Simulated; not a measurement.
NaF (rock salt), cut as cuboid of 4 by 4 by 2 atoms, bare {100} faces

Method: PBE (plane waves to 420 eV, PAW).

k-points: zone centre alone; occupations: Fermi-Dirac, 0.020 eV; spin polarisation not allowed. Spin-orbit coupling is left out.

 The relaxation kept the symmetry of its start, so a lower minimum of less symmetry isn't excluded.

Levels round the gap, from the highest filled one. The participation number counts the atoms that a level spreads over, the last column its weight on the atoms farther from the centre (in a piece two atoms thick, every atom lies on a face). The highest empty levels shown lie just below the vacuum level, so they are diffuse and may shift with the size of the box.

| level | E (eV) | participation number | weight |
|---|---|---|---|
| filled, level 121 | [?] | 6 | 0.99 |
| filled, level 122 | -0.19 | 6 | 0.94 |
| filled, level 123 | -0.19 | 6 | 0.94 |
| filled, level 124 | -0.18 | 6 | 1.00 |
| filled, level 125 | -0.04 | 5 | 0.98 |
| filled, level 126 | -0.01 | 5 | 0.98 |
| filled, level 127 | 0.00 | 5 | 0.94 |
| filled, level 128 | 0.00 | 5 | 0.94 |
| empty, level 129 | [?] | 27 | 0.85 |
| empty, level 130 | 5.52 | 17 | 0.96 |
| empty, level 131 | 5.52 | 17 | 0.96 |
| empty, level 132 | 5.77 | 10 | 0.94 |
| empty, level 133 | 6.09 | 23 | 0.99 |
| empty, level 134 | 6.14 | 26 | 0.77 |
| empty, level 135 | 6.17 | 23 | 0.70 |

### Question
Complete the blanks.

### Answer

- empty, level 129, E (eV): 5.15
- filled, level 121, E (eV): -0.20
